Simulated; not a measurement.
A computed series for MoSi2: pressure series

Take MoSi2 (space group I4/mmm, No. 139; a = 3.190 Å, c = 7.821 Å) as the base.

Cell and atoms are relaxed at each pressure.

Levels (PAW): PBEsol (420 eV, no spin-orbit coupling); r2SCAN (500 eV, without spin-orbit coupling); PBEsol+SOC (420 eV, with spin-orbit coupling).

Pressures by level, all at the geometries relaxed with PBEsol:

```
case           PBEsol    r2SCAN  PBEsol+SOC
-----------  --------  --------  ----------
base          0.0 GPa   1.4 GPa     0.0 GPa
P = −2 GPa   -2.0 GPa         ?    -2.0 GPa
P = −1 GPa   -1.0 GPa   0.4 GPa    -1.0 GPa
P = 0.3 GPa   0.3 GPa   1.7 GPa     0.3 GPa
P = 3 GPa     3.0 GPa         ?     3.0 GPa
P = 5 GPa     5.0 GPa         ?     5.0 GPa
P = 7.5 GPa   7.5 GPa         ?     7.5 GPa
P = 10 GPa   10.0 GPa  11.7 GPa    10.0 GPa
```

Question: What belongs in the blanks?

Answer: 
- P = −2 GPa, r2SCAN: -0.6 GPa
- P = 3 GPa, r2SCAN: 4.5 GPa
- P = 5 GPa, r2SCAN: 6.6 GPa
- P = 7.5 GPa, r2SCAN: 9.1 GPa

The other levels were not relaxed again; they use the same geometry. The spin-orbit shifts are approximate. Each relaxation kept the symmetry of its starting cell; stability was not tested.
